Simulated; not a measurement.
## Several settings converged on the (100) slab of Ge2Pt (cut from a parent of space group no. 58; 12 atoms in the cell)

```xyz
12
Lattice="6.2030 0.0000 0.0000 0.0000 2.9798 0.0000 0.0000 0.0000 24.5275" Properties=species:S:1:pos:R:3 pbc="T T T"
Ge     2.3149     0.0000     9.8619
Ge     3.8880     0.0000    11.8036
Ge     0.7865     1.4899     7.0000
Ge     5.4164     1.4899     8.9416
Pt     0.0000     0.0000    10.8328
Pt     3.1015     1.4899     7.9708
Ge     2.3149     0.0000    15.5858
Ge     3.8880     0.0000    17.5275
Ge     0.7865     1.4899    12.7239
Ge     5.4164     1.4899    14.6655
Pt     0.0000     0.0000    16.5567
Pt     3.1015     1.4899    13.6947
```

Base method: PBEsol, default PAW files made with PBE (plane waves).

Base settings: basis.ecutwfc = 420 eV; kpoints.mp_grid.grid = 3 5 1; hamiltonian.xc = pbesol; hamiltonian.pseudopotentials = {kind: paw} (the program's default PAW files); scf.occupations.method = fermi_dirac; scf.occupations.width = 0.1 eV.

The count of work is k-points × plane waves × bands × iterations; it is no time. 

**The vacuum**

The mesh stays at the base's, so the ladder's end is converged at best in this setting alone.

Only quantities that move along the ladder and can be compared are tabulated.

| vacuum between outermost atoms (Å) | free energy less the last step's (meV/atom) | largest difference of a force vector from the last step's (eV/Å) | count of work / last |
|---|---|---|---|
| 3.0 | -26.57 | 0.487 | 0.30 |
| 4.0 | -2.63 | 0.123 | 0.32 |
| 5.0 | 0.02 | 0.044 | 0.34 |
| 6.0 | 0.09 | 0.017 | 0.36 |
| 7.0 | 0.04 | 0.006 | 0.38 |
| 8.0 | 0.01 | 0.002 | 0.41 |
| 10.0 | 0.00 | 0.000 | 0.45 |
| 12.0 | 0.00 | 0.000 | 0.56 |
| 14.0 | 0.00 | 0.000 | 0.61 |
| 17.0 | 0.00 | 0.000 | 0.68 |
| 20.0 | 0.00 | 0.000 | 0.75 |
| 25.0 | 0.00 | 0.000 | 0.88 |
| 30.0 | 0.00 | 0.000 | 1.0 |

Smallest vacuum between outermost atoms (Å) that holds the forces within 0.01 eV/Å of the last step, with all finer ones: 7.0, at 0.38 of the last step's count of work; the step before is off by 0.017 eV/Å.

Smallest vacuum between outermost atoms (Å) that holds the free energy within 0.5 meV/atom of the last step, with all finer ones: 5.0, at 0.34 of the last step's count of work; the step before is off by 2.6 meV/atom.

**The plane-wave cutoff**

The mesh stays at the base's, so the ladder's end is converged at best in this setting alone.

Only quantities that move along the ladder and can be compared are tabulated.

| basis.ecutwfc | free energy less the last step's (meV/atom) | largest difference of a force vector from the last step's (eV/Å) | count of work / last |
|---|---|---|---|
| 210 eV | 6321.64 | 0.462 | 0.16 |
| 250 eV | 1347.74 | 0.121 | 0.18 |
| 295 eV | 181.84 | 0.036 | 0.21 |
| 355 eV | 7.34 | 0.005 | 0.31 |
| 420 eV | 1.67 | 0.001 | 0.40 |
| 505 eV | 0.38 | 0.000 | 0.53 |
| 630 eV | 0.10 | 0.000 | 0.73 |
| 840 eV | 0.00 | 0.000 | 1.0 |

Coarsest basis.ecutwfc that holds the forces within 0.02 eV/Å of the last step, with all finer ones: 355 eV, at 0.31 of the last step's count of work; the step before is off by 0.036 eV/Å.

Coarsest basis.ecutwfc that holds the free energy within 0.5 meV/atom of the last step, with all finer ones: 505 eV; the step before is off by 1.7 meV/atom.

On the base run: the starting cell comes from a database of computed structures (which also holds hypothetical and non-ambient phases and stackings), without a prior relaxation at this level. The slab is cut from that crystal, and its faces are unrelaxed. Its lattice was rescaled by up to half a per cent. Spin polarisation is off. In the base run, forces exceed 1 eV/Å. Without a gap this mesh is coarse (it stands for a supercell whose shortest in-plane vector is 15 Å).

Left out of this page: 1 run of the series outside the window shown, repeating another row's setting, or not comparable.

Keys are those of the program.
